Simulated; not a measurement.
Input and output of a self-consistent single point for CaC2 (Cm, 6 atoms in the cell) (unnamed code).

Method: PBEsol, harder PAW files (source: dft) made with PBE (plane waves; the unnamed code).

The change in words: lattice scaled by 0.98; basis.ecutwfc: 420 eV → 370 eV; hamiltonian.pseudopotentials: {kind: paw} (the program's default PAW files) → {kind: paw, source: dft}. Reference geometry:
```yaml
crystal:
  lattice:
    - [3.58964, -1.92104, 0.00000]
    - [3.58964, 1.92104, 0.00000]
    - [-2.17074, 0.00000, 7.11421]
  atoms:
    - { symbol: Ca, position: [0.79953, 0.79953, 0.76054] }
    - { symbol: Ca, position: [0.20259, 0.20259, 0.24649] }
    - { symbol: C, position: [0.07922, 0.07922, 0.56431] }
    - { symbol: C, position: [0.92078, 0.92078, 0.43569] }
    - { symbol: C, position: [0.45186, 0.45186, 0.05825] }
    - { symbol: C, position: [0.54814, 0.54814, 0.94175] }
```

Reference input (self-consistent single point, DFT, PBEsol, plane waves, default PAW files made with PBE): basis.ecutwfc = 420 eV; kpoints.mp_grid.grid = 6 6 3; hamiltonian.xc = pbesol; hamiltonian.pseudopotentials = {kind: paw} (the program's default PAW files); scf.occupations.method = fixed. This run's input differs from it in these lines:

Unnamed-code input:
```diff
@@ -2,5 +2,5 @@
   lattice:
-    - [3.589637, -1.921041, 0.000000]
-    - [3.589637, 1.921041, 0.000000]
-    - [-2.170743, 0.000000, 7.114210]
+    - [3.517844, -1.882620, 0.000000]
+    - [3.517844, 1.882620, 0.000000]
+    - [-2.127328, 0.000000, 6.971926]
   atoms:
@@ -13,3 +13,3 @@
 basis:
-  ecutwfc: 420.0 eV
+  ecutwfc: 370.0 eV
 kpoints:
@@ -21,2 +21,3 @@
     kind: paw
+    source: dft
 scf:
```

Output, abridged:

```
SCF iter   1: F=—  HF=-4574.148343 eV  |F-HF|=—  |Δ(HF+E_count)|=         —  Δρ=8.78e-2  dr2=5.77e0  ethr=3.10e-3  ⟨swp⟩=4.3  Hψ=3635  notcnv=0  defer=111
all-band conjugate gradients solve this SCF's bands
preconditioner: auto → Resta (q_TF=auto, 2.332 Å⁻¹)
SCF iter   2: F=—  HF=-4572.299977 eV  |F-HF|=—  |Δ(HF+E_count)|=    1.85e0  Δρ=3.93e-2  dr2=1.03e0  ethr=3.10e-3  ⟨swp⟩=2.0  Hψ=1567  notcnv=0  defer=85
   [... lines left out ...]
SCF iter   7: F=—  HF=-4571.945842 eV  |F-HF|=—  |Δ(HF+E_count)|=   5.23e-5  Δρ=1.56e-4  dr2=3.42e-5  ethr=3.52e-7  ⟨swp⟩=2.0  Hψ=1070  notcnv=0  defer=122
SCF iter   8: F=—  HF=-4571.945592 eV  |F-HF|=—  |Δ(HF+E_count)|=   2.50e-4  Δρ=3.78e-5  dr2=1.38e-6  ethr=9.49e-8  ⟨swp⟩=2.0  Hψ=1137  notcnv=0  defer=79
SCF iter   9: F=—  HF=-4571.945592 eV  |F-HF|=—  |Δ(HF+E_count)|=   2.30e-7  Δρ=1.52e-5  dr2=1.76e-7  ethr=3.82e-9  ⟨swp⟩=2.0  Hψ=1096  notcnv=0  defer=78
SCF iter  10: F=-4571.945592 eV  HF=-4571.945592 eV  |F-HF|=1.91e-8  |Δ(HF+E_count)|=   1.75e-7  Δρ=7.80e-6  dr2=3.72e-8  ethr=2.78e-10  ⟨swp⟩=13.5  Hψ=5391  notcnv=0
SCF 1 converged in 10 iterations: F = -4571.945592 eV  dr2 = 3.72e-8
Free energy (F): -4571.945592 eV
Internal energy: -4571.945592 eV  (E = F + TS)
E sigma→0 (E₀):  -4571.945592 eV
Fermi energy:    4.661526 eV
--- Forces (eV/Å), atoms counted from 1 ---
  atom   1  Ca     0.08051599     0.00000000    -0.37162378
  atom   2  Ca    -0.04902633     0.00000000     0.16056311
  atom   3  C      2.14648782     0.00000000     2.43447735
  atom   4  C     -2.15387850     0.00000000    -2.33385224
  atom   5  C     -2.36655900     0.00000000     2.01257888
  atom   6  C      2.34253205     0.00000000    -1.90209165
--- Stress (GPa, compression-positive) ---
        8.441921       0.000000      -0.086609
        0.000000       0.823415       0.000000
       -0.086609       0.000000       7.710296
  P = ⅓ Tr σ = 5.6585 GPa (56.585 kbar)
  The stress holds the Pulay correction. Without it, at fixed plane waves, as pw.x and ABINIT print it: P = -6.5109 GPa
```

The run converged in 10 iterations. Against the reference run the pressure goes from -2.11 to 5.66 GPa, the largest force goes from 0.401 to 3.246 eV/Å and the gap on the mesh goes from 2.326 to 2.242 eV.

The starting cell comes from a database of computed structures (which also holds hypothetical and non-ambient phases and stackings), without a prior relaxation at this level. Its lattice was rescaled by up to half a per cent. One atom was moved a little off its site on purpose. For this run, on top of that: lattice scaled by 0.98. Forces in this geometry exceed 1 eV/Å. The unnamed code's pressure includes its estimate of the finite-basis (Pulay) stress. Without the estimate this run gives -6.51 GPa. The cutoff lies far below the one recommended for these files, so the pressure and forces aren't converged, and their changes against the reference mix the compression with a large basis-set error.
